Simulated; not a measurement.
Electronic density of states of amorphous In16Zn8O32, density 5.80 g/cm³, on a 2×2×2 Γ-centred mesh with a Gaussian width of 0.1 eV; energies count from the Fermi level, whose place inside the gap is arbitrary. Cell and mesh are small, so fine structure isn't converged. The lowest conduction band is steep and sampled at few k-points: its separate peaks up to about 2 eV, and the empty stretches between them, come from the mesh and are neither defect levels nor true gaps. These are PBE, scalar-relativistic without spin-orbit coupling (plane waves to 420 eV, PAW) values and carry that method's errors. Sampling: a 2×2×2 Γ-centred mesh; Fermi-Dirac width 0.02 eV; no spin polarisation.

It comes from a melt-quench run on a machine-learned potential (CHGNet), relaxed afterwards by DFT. O atoms were pushed apart under 1.9 Å during the dynamics, to hinder bonds among them. The hot cell started wider than the set density and was brought back towards it in steps. It is the lowest in DFT energy of 2 quenches. It is a model cell: composition and starting density were chosen by hand, and all elements were melted together. No dispersion term was used. Its density started from a set value of 5.80 and ended at 5.80 g/cm³. Cooling (nominally 170 K/ps over its main leg) ran many orders faster than in experiment, which tends to leave more defects and strain. Values belong to this one cell and scatter from quench to quench. The volume was held where the preparation left it, at a PBE pressure of -1.4 GPa (tension). Stress components on the final sampling reach 2.0 GPa. On a 2×2×2 Γ-centred mesh force components of up to 0.12 eV/Å stay, since the relaxation ran on the zone centre alone.

```csv
E - EF (eV),states/(eV atom)
-12.00,0.55
-11.90,0.43
-11.80,0.18
-11.70,0.02
-11.60,0.00
-11.50,0.00
-11.40,0.00
-11.30,0.00
-11.20,0.00
-11.10,0.00
-11.00,0.00
-10.90,0.00
-10.80,0.00
-10.70,0.00
-10.60,0.00
-10.50,0.00
-10.40,0.00
-10.30,0.00
-10.20,0.00
-10.10,0.00
-10.00,0.00
-9.90,0.00
-9.80,0.00
-9.70,0.00
-9.60,0.00
-9.50,0.00
-9.40,0.00
-9.30,0.00
-9.20,0.00
-9.10,0.00
-9.00,0.00
-8.90,0.00
-8.80,0.00
-8.70,0.00
-8.60,0.00
-8.50,0.00
-8.40,0.00
-8.30,0.00
-8.20,0.00
-8.10,0.00
-8.00,0.00
-7.90,0.00
-7.80,0.00
-7.70,0.00
-7.60,0.00
-7.50,0.00
-7.40,0.00
-7.30,0.00
-7.20,0.00
-7.10,0.00
-7.00,0.00
-6.90,0.00
-6.80,0.00
-6.70,0.00
-6.60,0.00
-6.50,0.00
-6.40,0.00
-6.30,0.02
-6.20,0.18
-6.10,0.43
-6.00,0.46
-5.90,0.42
-5.80,0.50
-5.70,0.64
-5.60,0.76
-5.50,0.88
-5.40,1.05
-5.30,1.16
-5.20,1.28
-5.10,1.36
-5.00,1.40
-4.90,1.41
-4.80,1.50
-4.70,1.44
-4.60,1.11
-4.50,0.89
-4.40,0.75
-4.30,0.67
-4.20,0.58
-4.10,0.56
-4.00,0.59
-3.90,0.56
-3.80,0.53
-3.70,0.47
-3.60,0.50
-3.50,0.54
-3.40,0.58
-3.30,0.65
-3.20,0.62
-3.10,0.63
-3.00,0.60
-2.90,0.62
-2.80,0.66
-2.70,0.71
-2.60,0.72
-2.50,0.70
-2.40,0.72
-2.30,0.79
-2.20,0.79
-2.10,0.75
-2.00,0.81
-1.90,0.82
-1.80,0.82
-1.70,0.83
-1.60,0.88
-1.50,0.89
-1.40,0.97
-1.30,1.00
-1.20,1.07
-1.10,1.11
-1.00,1.09
-0.90,1.11
-0.80,1.15
-0.70,1.11
-0.60,0.88
-0.50,0.68
-0.40,0.56
-0.30,0.37
-0.20,0.17
-0.10,0.03
0.00,0.00
0.10,0.01
0.20,0.02
0.30,0.01
0.40,0.00
0.50,0.00
0.60,0.00
0.70,0.00
0.80,0.00
0.90,0.00
1.00,0.00
1.10,0.00
1.20,0.00
1.30,0.00
1.40,0.05
1.50,0.12
1.60,0.08
1.70,0.01
1.80,0.00
1.90,0.00
2.00,0.04
2.10,0.11
2.20,0.13
2.30,0.12
2.40,0.10
2.50,0.09
2.60,0.05
2.70,0.05
2.80,0.07
2.90,0.05
3.00,0.06
3.10,0.12
3.20,0.19
3.30,0.18
3.40,0.15
3.50,0.18
3.60,0.17
3.70,0.20
3.80,0.26
3.90,0.28
4.00,0.28
4.10,0.21
4.20,0.19
4.30,0.24
4.40,0.24
4.50,0.26
4.60,0.27
4.70,0.26
4.80,0.25
4.90,0.31
5.00,0.38
5.10,0.36
5.20,0.31
5.30,0.29
5.40,0.28
5.50,0.26
5.60,0.29
5.70,0.32
5.80,0.38
5.90,0.38
6.00,0.33
6.10,0.35
6.20,0.28
6.30,0.29
6.40,0.30
6.50,0.28
6.60,0.35
6.70,0.42
6.80,0.41
6.90,0.35
7.00,0.28
7.10,0.28
7.20,0.34
7.30,0.33
7.40,0.28
```

The gap on this mesh is 0.44 eV; the broadening fills part of it in the curve.
